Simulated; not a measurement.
(Mg,Be)3N2: Be$_{3}$Mg$_{9}$N$_{8}$

A 40-atom cell of (Mg,Be)3N2 started in the antibixbyite structure, site fractions Mg 0.750, Be 0.250, short-range order +0.02 in the first shell of the mixed sites (0 is random, a negative value favours unlike neighbours), space group P1 at the end.

Level of theory: PBE (plane waves to 420 eV, PAW). Spin–orbit coupling is left out; PBE gaps are too small against experiment. Its k-point mesh 3×3×3, Fermi–Dirac width 0.01 eV.

```
Item                                                                                  Result
----------------------------------------------  --------------------------------------------
volume per atom                                                                     11.36 Å³
Mg–N bonds                                      2.134 Å on average, from 1.964 to 2.374 (71)
Be–N bonds                                      1.749 Å on average, from 1.646 to 1.868 (18)
PBE gap over the mesh and listed points off it                                       1.66 eV
```

```yaml
crystal:
  lattice:
    - [-4.82887, 4.86046, 4.85122]
    - [4.75307, -4.88616, 4.80209]
    - [4.86849, 4.92657, -4.87736]
  atoms:
    - { symbol: Be, position: [0.47426, 0.73071, 0.02864] }
    - { symbol: Mg, position: [0.52634, 0.26307, 0.98455] }
    - { symbol: Mg, position: [0.21468, 0.46791, 0.50086] }
    - { symbol: Be, position: [0.76980, 0.52547, 0.45320] }
    - { symbol: Mg, position: [0.03110, 0.03995, 0.26883] }
    - { symbol: Mg, position: [0.97880, 0.92409, 0.72436] }
    - { symbol: Mg, position: [0.26038, 0.74725, 0.19953] }
    - { symbol: Mg, position: [0.76650, 0.26367, 0.79076] }
    - { symbol: Be, position: [0.00509, 0.55924, 0.73603] }
    - { symbol: Mg, position: [0.98712, 0.54112, 0.27145] }
    - { symbol: Mg, position: [0.50832, 0.24105, 0.47475] }
    - { symbol: Be, position: [0.43251, 0.77257, 0.52427] }
    - { symbol: Mg, position: [0.27816, 0.01628, 0.04609] }
    - { symbol: Mg, position: [0.71508, 0.96055, 0.93715] }
    - { symbol: Mg, position: [0.20619, 0.31734, 0.76394] }
    - { symbol: Mg, position: [0.76344, 0.71381, 0.21021] }
    - { symbol: Mg, position: [0.73113, 0.97287, 0.47296] }
    - { symbol: Mg, position: [0.25838, 0.99038, 0.54285] }
    - { symbol: Mg, position: [0.47046, 0.50941, 0.25923] }
    - { symbol: Mg, position: [0.54967, 0.53600, 0.77155] }
    - { symbol: Mg, position: [0.05132, 0.26101, 0.04262] }
    - { symbol: Be, position: [0.93975, 0.73851, 0.98029] }
    - { symbol: Mg, position: [0.74981, 0.21307, 0.27038] }
    - { symbol: Be, position: [0.30752, 0.80579, 0.78401] }
    - { symbol: N, position: [0.48279, 0.51368, 0.99416] }
    - { symbol: N, position: [0.97271, 0.49627, 0.50998] }
    - { symbol: N, position: [0.99369, 0.96690, 0.99565] }
    - { symbol: N, position: [0.49271, 0.98299, 0.50217] }
    - { symbol: N, position: [0.75686, 0.71731, 0.45051] }
    - { symbol: N, position: [0.28070, 0.25780, 0.53699] }
    - { symbol: N, position: [0.78689, 0.25577, 0.04159] }
    - { symbol: N, position: [0.25294, 0.72561, 0.93986] }
    - { symbol: N, position: [0.45441, 0.73675, 0.71317] }
    - { symbol: N, position: [0.53638, 0.28900, 0.26257] }
    - { symbol: N, position: [0.02277, 0.77115, 0.21459] }
    - { symbol: N, position: [0.95929, 0.17977, 0.75440] }
    - { symbol: N, position: [0.79549, 0.51711, 0.76273] }
    - { symbol: N, position: [0.25432, 0.54720, 0.29842] }
    - { symbol: N, position: [0.26962, 0.99373, 0.78901] }
    - { symbol: N, position: [0.71261, 0.93786, 0.19571] }
```
